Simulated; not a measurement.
# Effect of holes 1.0×10^21 cm⁻³ on ZnSe

The parent structure is ZnSe in the zinc blende structure (space group F-43m, No. 216; a = 5.6655 Å).

It is then changed as follows: 0.0455 holes added to each cell, a density of 1.0×10^21 cm⁻³, with a uniform compensating background at fixed cell and a 300 K Fermi–Dirac width.

Method: r2SCAN, PAW, 500 eV (without spin-orbit coupling). Γ-centred 23×23×23 mesh, Fermi–Dirac width 0.0259 eV.

* **Gap between the host's bands**: 1.89 eV (base 1.87 eV)
* **Gap character**: direct at Γ (base direct at Γ)
* **Valley order (the lowest conduction-band minima on the path, energy above the VBM, named in the base's zone)**: Γ 1.89 eV; L along ⟨111⟩ 3.08 eV; X along ⟨100⟩ 3.38 eV (base Γ 1.87 eV; L along ⟨111⟩ 3.05 eV; X along ⟨100⟩ 3.34 eV)
* **Fermi level relative to the doped band's edge (positive inside the band; to 0.05 eV)**: +0.20 eV

Final structure:

```xyz
2
Lattice="0.0000 2.8327 2.8327 2.8327 0.0000 2.8327 2.8327 2.8327 0.0000" Properties=species:S:1:pos:R:3 pbc="T T T"
Se     4.2491     4.2491     4.2491
Zn     0.0000     0.0000     0.0000
```
Cell charge +0.045462.

Carriers are added with a uniform compensating background; total energy and stress of such cells depend on the potential's zero and are not compared. Each relaxation kept the symmetry of its starting cell; stability was not tested.
